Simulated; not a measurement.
Here is the system:

```xyz
2
Lattice="0.0000 1.7769 1.7769 1.7769 0.0000 1.7769 1.7769 1.7769 0.0000" Properties=species:S:1:pos:R:3 pbc="T T T"
C      0.0000     0.0000     0.0000
C      0.8885     0.8885     0.8885
```

Level of theory: PBEsol with spin-orbit coupling, finite-displacement electron-phonon coupling, linearised Boltzmann equation (plane waves, PAW). Condition of this run: spin-orbit coupling switched on. Geometry: relaxed with this functional, without spin-orbit coupling.

**Question.** Predict the intrinsic electron mobility at 300 K.

**Answer.** 1650 cm²/(V·s).

Scattering by harmonic phonons alone: no impurities, screening or carrier-carrier scattering, bands fixed at 0 K. The value is not fully converged in the fine mesh: about 6 % of it comes from the velocities' spread within the mesh's cells. The mesh was bound by memory.
